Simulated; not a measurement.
Thickness series in Eu

The reference is Eu in the bcc (W type) structure (space group Im-3m, No. 229; a = 4.4499 Å; ferromagnetic). Axes: x, y, z lie along the cube axes.

Free-standing slabs (1 atom(s) a layer) normal to [110] with 15 Å of vacuum; in-plane cell held at bulk.

The values are results of r2SCAN, scalar-relativistic without spin-orbit coupling, earlier PAW set, not measurements.

Notes on the quantities. excess energy per area of both faces: slab less bulk energy over the cell's area: twice a surface energy; uncertain by up to 0.05 J/m²; layer's space group: with vacuum.

| case | excess energy per area of both faces | largest site moment | layer's space group | thickness between the outermost nuclei |
|---|---|---|---|---|
| base | – | 7.32 μB | – | – |
| 1 layer | – | 7.35 μB | Cmmm (No. 65) | – |
| 2 layers | 0.99 J/m² | 7.29 μB | Cmme (No. 67) | 2.82 Å |
| 3 layers | 1.04 J/m² | 7.30 μB | Cmmm (No. 65) | 6.18 Å |
| 4 layers | 1.03 J/m² | 7.31 μB | Cmme (No. 67) | 9.28 Å |

The magnetic state is the one reached from the starting moments; the real material's order can differ, and small cells can't hold many antiferromagnetic ones. The state of the 4f shell was not checked for lower solutions. The excess energy carries the mismatch between the slab's and the bulk's meshes. No phonon test of stability was made.
